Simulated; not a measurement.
# BeS: energy against volume

BeS (zinc blende, F-43m, 14.156 Å³/atom and stress up to 0.01 GPa in the relaxed cell, cube axes along x, y and z) under an equal strain ε along all three axes. PBEsol in a plane-wave DFT program (PAW, default set), 420 eV, 12×12×12 Γ-centred mesh, Fermi-Dirac smearing 0.05 eV; ions are relaxed, or left where forces stay under 0.02 eV/Å, within the symmetry of each cell.

Here V stands for volume and E for E less E0.

```csv
volume (Å³/atom),E less E0 (meV/atom),pressure (GPa)
13.3231,16.31,6.60
13.5281,9.04,4.79
13.7352,3.96,3.10
13.9443,0.97,1.50
14.1556,0.00,-0.01
14.3690,0.96,-1.42
14.5845,3.77,-2.75
14.8022,8.36,-3.99
15.0220,14.66,-5.16
15.4682,?,?
```

**Question.** Using the third-order Birch-Murnaghan form, a cubic in V^(-2/3), estimate the missing E at V = 15.4682 from the other rows, showing the fit.

**Answer.** With u = V^(-2/3) - 0.171, the rows have u = 0.006936, 0.005134, 0.003359, 0.001611, -0.000111, -0.001807, -0.003478, -0.005124, -0.006746. Least squares gives E = 0.003 + 69.69·u + 330671·u² - 254065·u³. Residuals (row less fit): 0.000, -0.002, 0.002, -0.002, 0.001, 0.002, -0.001, -0.002, 0.001; standard error 0.002 (degrees of freedom: 5). Its minimum lies at u = -0.000105, so V0 = (0.170895)^(-3/2) = 14.15. There d²E/du² = 661500 and d³E/du³ = -1524000, so B0 = (4/9) × 14.15^(-7/3) × 661500 × 0.160218 = 97.2 GPa (the last factor turns the table's units into GPa), and B0' = 4 + (2/3) × 0.170895 × (-1524000)/661500 = 3.7. The departure of B0' from 4 rests on the cubic coefficient. At the withheld row, u = -0.009921, so E = 0.003 + 69.69 × (-0.009921) + 330671 × (-0.009921)² - 254065 × (-0.009921)³ = 32.106 meV/atom. The calculation gives 32.07 meV/atom, 0.036 meV/atom below the prediction (0.1 % of the range of E in the table). The row lies outside the fitted rows, so this is an extrapolation. The scatter of the fitted rows lies at the last printed digit.

Other structures, which can take over under pressure, weren't tried. The same form fitted to the pressure column gives B0' = 3.8; series where the two differ by over 0.4 aren't shown. Rows are the converged runs of the series near zero and its far end, less any whose ions stayed unrelaxed beside relaxed ones; series whose fitted rows scatter by over a few per cent of the range, as at a crossing or softening among them, aren't shown in this form.
